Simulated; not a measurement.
Input:

```xyz
2
Lattice="0.0678 1.8405 1.8405 1.8405 0.0678 1.8405 1.8405 1.8405 0.0678" Properties=species:S:1:pos:R:3 pbc="T T T"
C     -0.0009    -0.0009    -0.0009
C      0.9381     0.9381     0.9381
```

Method: r2SCAN, rigid bands (plane waves, PAW, scalar-relativistic). Condition of this run: uniaxial stress along [111] of -55 GPa (compression positive) (the target of the relaxation). How the cell was made: cell and atoms relaxed with PBEsol, then loaded as said.

The masses along and across [111] differ under this load. Predict the electron conductivity mass (n e² τ/σ) at 300 K for dilute electrons, with σ averaged over directions.

0.41 mₑ.

What conductivity effective mass do dilute holes have at 300 K, again with σ averaged over directions?

0.45 mₑ.

And the band gap?

4.13 eV at this level; semilocal functionals usually fall short of the measured gap.

Rigid bands, one relaxation time for all states, no polarons. Spin-orbit coupling is left out. Geometry: cell and atoms relaxed with PBEsol.
